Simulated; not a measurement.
SiO2: energy against strain

SiO2 (quartz, P3_221, 12.824 Å³/atom at rest, c along z) under a strain ε along c (axis z), the other axes held. PBEsol in a plane-wave DFT program (PAW, default set), 420 eV, 8×8×6 Γ-centred mesh, Fermi-Dirac smearing 0.05 eV; ions are relaxed within the symmetry of each cell.

Here s stands for strain and y for E less E0.

| strain (%) | E less E0 (meV/atom) |
|---|---|
| -1.50 | 0.89 |
| -0.75 | 0.24 |
| 0.00 | 0.00 |
| 0.75 | 0.22 |
| 1.50 | 0.80 |
| 3.00 | ? |

Fit y of the 5 rows that show it with a parabola. Least squares gives y = 0.013 - 0.0267·s + 0.3708·s². Residuals (row less fit): 0.003, -0.002, -0.013, 0.018, -0.007; standard error 0.017 (degrees of freedom: 2). Twice the quadratic coefficient over the volume, 2 × 0.3708 meV × 10⁴ × 0.1602 / 12.824 Å³, is the elastic constant C33 = 93 ± 2 GPa.

**Question.** What does the fit predict for y at s = 3.00, and how far is the calculated value from it?

**Answer.** y = 0.013 - 0.0267 × 3.00 + 0.3708 × 3.00² = 3.270 meV/atom. The calculation gives 3.21 meV/atom, 0.060 meV/atom below the prediction (1.9 % of the range of y in the table). The row lies outside the fitted rows, so this is an extrapolation. From the scatter of the fitted rows alone, a prediction at this place has a standard error of 0.069 meV/atom, so the miss is 0.9 times that.

One order more, fitted to all 9 runs of the series, follows each within 0.02, so the series is smooth. The miss is smaller than the prediction's standard error, so by itself it doesn't show a higher term in the energy. Rows are the converged runs of the series near zero and its far end; series whose fitted rows scatter by over a few per cent of the range, as at a crossing or softening among them, aren't shown in this form. Most that stay on the fit to the last digits aren't either.
